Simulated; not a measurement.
**PBE against PBEsol: HfO2**

Take HfO2 (space group P4_2/nmc, No. 137; a = 3.605 Å, c = 5.265 Å) as the base.

(Cell as relaxed with PBE.)

Levels (PAW, earlier PAW set): PBE (420 eV, no SOC); PBEsol (420 eV, spin-orbit coupling left out).

Each level relaxes its own structure.

| quantity | PBE | PBEsol |
|---|---|---|
| volume per atom | 11.40 Å³ | ___ |
| lattice parameter a | 3.605 Å | ___ |
| lattice parameter c | 5.265 Å | ___ |
| band gap | 4.67 eV | ___ |
| gap character | indirect, Z → Γ | ___ |
| electron mass (principal values) | 0.88, 0.88, 1.0 mₑ | ___ |

Problem. What does PBEsol give?

Solution. 
- volume per atom, PBEsol: 10.96 Å³
- lattice parameter a, PBEsol: 3.568 Å
- lattice parameter c, PBEsol: 5.167 Å
- band gap, PBEsol: 4.57 eV
- gap character, PBEsol: indirect, A → Γ
- electron mass (principal values), PBEsol: 0.80, 0.80, 0.94 mₑ

PBE's volume per atom lies 0.44 Å³ above PBEsol's (4.0 %); PBE's lattice parameter a lies 0.037 Å above PBEsol's (1.0 %); PBE's lattice parameter c lies 0.098 Å above PBEsol's (1.9 %); PBE's band gap lies 0.10 eV above PBEsol's; they disagree on the gap character. Neither level is exact; PBEsol is the comparison here, not a measurement.

With Hf present, leaving out spin-orbit coupling can change the band edges. Effective masses come from finite differences of ±0.01 Å⁻¹. Stability against distortions was not tested. This is not the structure that HfO2 has at room temperature and ambient pressure.
